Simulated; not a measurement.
Starting geometry of a relaxation of a model of amorphous carbon (C96), as a relaxation without the moments of this run left it. It is a model cell: composition and starting density were chosen by hand, and all elements were melted together.

```
C
1.0
   10.09990    -0.10072     0.17761
   -0.10072    10.09667    -0.09344
    0.17761    -0.09344     9.92886
C
96
Cartesian
  9.91576   8.84925   5.89016
  2.09289   7.09593   4.22843
  0.81528   1.46569   2.07410
  2.47914   4.95832   3.17450
  9.90285   4.48886   3.44851
  1.48607   4.00215   7.99772
  5.06918   9.57980   6.24359
  7.93422   6.11201   0.29143
  9.37011   6.62577   6.21220
  6.88629   6.82785   4.83319
  2.57759   4.14962   0.38799
  7.29839  -0.00957   7.52255
 10.09720   6.52533   8.54681
  8.50800   0.78513   7.60136
  2.00137   3.65503   3.22674
  4.94956   2.62242   4.43289
  4.11947   2.54362   3.51581
 10.10352   2.39862   6.35113
  0.58903   2.65661   9.76248
  8.30683   5.78946   6.52367
  3.91106   5.95734   5.37104
  8.36623   0.94225  10.01729
  6.60026   5.27890   7.92183
  5.40898   2.43877   6.90859
  3.76255   5.25219   7.75728
  2.25605   1.39616   2.35039
  9.41791   1.09933   6.56878
  4.89944   2.37475   8.12408
  4.18747   9.89404   2.53789
  8.96082   7.82443   5.59627
  7.89211   3.19935   3.52186
  0.64828   3.50464   3.70330
  7.73397   8.00338   4.94136
  8.04859   2.00740   3.27510
  8.88992   1.28131   1.23429
  5.98174   5.42497   6.66241
  1.62033   6.06334   3.35122
  2.85684   2.50749   2.93118
  0.31919   2.42426   4.69849
  7.18188   0.16476  10.02719
  8.56800   6.14852   1.54010
  7.99746   5.53792   7.86028
  6.49552   5.75402   0.30900
  6.35245   9.67793   3.68489
  9.94838   2.35284   8.78381
  4.43068   9.38269   7.51133
  1.76271   6.03940   6.55291
  4.90555   9.67762   3.73149
  4.85785   9.80349   1.26632
  7.14008  -0.05857   2.57988
  5.76217   5.73977   1.50714
  6.48273   5.85828   2.69227
  8.88568   1.41385   8.79080
  9.91708   8.08052   2.29218
  7.08027   9.34189   4.90675
  2.57348   6.37921   5.45406
  5.13622   9.51029   8.73207
  2.83291   0.07428   2.56446
  2.24517   8.93868   6.50221
  2.91790   9.09237   5.20998
  4.44355   5.27115   9.06101
  0.50244   6.89514   6.89121
  6.49371   9.93342   8.69980
  1.73473   3.50193   9.38526
 10.04743   0.47961   3.13423
  4.56330   5.55909   6.58027
  5.41482   2.58733   5.67083
  4.25536   9.56192   0.00772
  9.79987   0.17133   5.60442
  3.10686   2.83956   9.82436
  5.89275   6.31073   3.87111
  3.85499   5.39392   2.93588
  0.85143   8.41805   6.47813
  7.08022   5.86488   5.81500
  3.06822   9.09594   7.59969
  8.47798   4.47291   3.35543
  8.80954   6.11500   8.89403
  5.88246   5.41565   9.09075
  0.41614   3.13492   7.41753
  6.39773  -0.05872   1.35702
  9.74810   6.73027   2.20397
  0.08718   1.97911   0.99744
  4.16533   2.37095   9.13166
  7.85866   5.51407   2.62027
  4.27150   9.48726   5.05833
  4.37274   5.44024   1.60289
  6.51474   9.72132   6.20588
  4.54692   5.95764   4.05487
  0.15982   1.06709   4.33452
  2.26848   8.41630   4.04999
  2.30623   5.06531   7.48438
  3.64495   5.15420   0.39403
  8.47557   0.78441   2.59734
  0.32496   5.87118   2.89645
  1.85678   9.21270   2.90595
  0.40068   9.26021   2.60658
```

These are PBE, scalar-relativistic without spin-orbit coupling (plane waves to 420 eV, PAW) values and carry that method's errors. Sampling: one k-point at (1/4, 1/4, 1/4); Fermi-Dirac width 0.01 eV; collinear spin, started from moments on atoms (at the end a net moment of 2.0 μB, with unpaired spins of both signs, a broken-symmetry state; no other order was tried). One k-point is coarse where levels lie close to the Fermi energy, as here: forces can move by some tenths of an eV/Å on a denser mesh. The cell may change its shape at fixed volume.

Neighbours within C-C 1.76 Å count as bonded.

Q: What does the relaxation do?

A: The energy falls by 2 meV/atom in 7 steps, and the largest force component goes from 1.03 to 0.028 eV/Å. The run converged. Stress components of up to 0.5 GPa stay. Mean coordination at one set of cut-offs (metal atoms count anions alone where O, N, F or Cl are present): C 2.92 to 2.92.

Q: Which 12 atoms move most, and how (Å, apart from the cell's own change and a common shift)?

A: 
```csv
atom,dx,dy,dz
C13,-0.08,0.05,-0.08
C68,0.06,0.07,0.07
C75,-0.03,0.03,-0.07
C49,0.05,0.02,0.06
C59,-0.01,0.00,-0.06
C57,-0.03,0.03,0.04
C80,0.04,-0.02,0.03
C77,-0.01,-0.05,0.00
C29,0.03,0.02,0.04
C42,-0.01,-0.05,0.00
C46,-0.04,0.03,0.02
C50,0.04,-0.02,0.02
```
